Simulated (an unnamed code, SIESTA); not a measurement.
Code comparison for BaSrI4 (R-3m, 6 atoms in the cell)

Self-consistent single point.

```
BaSrI4
1.0
    2.93501     1.69453     9.36382
   -2.93501     1.69453     9.36382
    0.00000    -3.38906     9.36382
Ba Sr I
1 1 4
Direct
  0.00000   0.00000   0.00000
  0.50000   0.50000   0.50000
  0.62280   0.62280   0.62280
  0.37720   0.37720   0.37720
  0.87091   0.87091   0.87091
  0.12909   0.12909   0.12909
```

Shared settings, as the unnamed code writes them: kpoints.mp_grid.grid = 3 3 3; magnetization.spin_orbit = true; scf.occupations.method = fixed. Potentials and cutoffs stand in the table.

```csv
code,model,pressure (GPa),largest force (eV/Å),gap on the mesh (eV),cutoff
SIESTA,"GGA PBEsol with spin-orbit coupling, numerical atomic orbitals DZP, PseudoDojo PBEsol fully relativistic norm-conserving potentials (rewritten from UPF to PSML)",–,0.028,3.213,grid 350 Ry
unnamed code,"PBEsol with spin-orbit coupling, PAW files made with PBE",-1.52,0.055,3.501,420 eV
```

Size of the force on each atom (eV/Å): Sizes of forces hide their directions.

| code | Ba1 | Sr2 | I3 | I4 | I5 | I6 |
|---|---|---|---|---|---|---|
| SIESTA | 0.000 | 0.000 | 0.008 | 0.008 | 0.028 | 0.028 |
| unnamed code | 0.000 | 0.000 | 0.006 | 0.006 | 0.055 | 0.055 |

A dash marks a value that a program does not give, or that is left out as unsure.

Gaps are read on the mesh.

The spread over the programs that give each value: largest force within 0.027 eV/Å; gap on the mesh within 0.288 eV.

SIESTA uses small atom-centred bases, whose incompleteness enters pressures, forces and empty levels differently from a plane-wave cutoff.

The starting cell comes from a database of computed structures (which also holds hypothetical and non-ambient phases and stackings), without a prior relaxation at this level.

Keys are those of the unnamed code.
